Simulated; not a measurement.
The reference is PbTe in the rock salt structure (space group Fm-3m, No. 225; a = 6.569 Å).

The other end (x = 1) is PbS in the rock salt structure (space group Fm-3m, No. 225): 27.12 Å³/atom, gap 0.50 eV.

Method: PBE (plane waves to 420 eV, PAW, no spin-orbit coupling), earlier PAW set.

Before the change:

Hole mass: 0.50 mₑ along k, 0.092 mₑ across (at L)

Perturbation: S replaces 75.0 % of the Te, ordered in a cell of 8 atoms (starting symmetry R-3m) and fully relaxed.

Starting cell:

```xyz
8
Lattice="-3.0794 0.0000 -3.0794 -3.0794 3.0794 0.0000 6.1588 9.2383 -9.2383" Properties=species:S:1:pos:R:3 pbc="T T T"
S      0.0000     0.0000     0.0000
Te     0.0000     3.0794    -3.0794
S      0.0000     6.1588    -6.1588
S      0.0000     9.2383    -9.2383
Pb    -3.0794     3.0794    -3.0794
Pb    -3.0794     6.1588    -6.1588
Pb     3.0794     6.1588    -6.1588
Pb     3.0794     9.2383    -9.2383
```

Question: Estimate the effect on the mixing energy, deviation of the volume from the linear and hole mass.

Answer: The mixing energy is +17 meV/atom; the deviation of the volume from the linear (Vegard-type) interpolation is -0.6 %; the hole mass goes from 0.50 mₑ along k, 0.092 mₑ across (at L) to 0.20 mₑ along c, 0.13 mₑ across (at Γ).

These are small ordered cells, not random alloys; other orderings at the same x differ. With Pb and Te present, leaving out spin-orbit coupling can change the band edges. Masses are band curvatures over ±0.01 Å⁻¹ around the edge. Along k means along the line from Γ to the band edge. In the 8-atom cell the L point of rock salt that lies along c folds onto Γ, so the change of label from L to Γ doesn't by itself mean that the band edge has moved. Stability against distortions was not tested.

The program is a quantum-chemistry and plane-wave code.
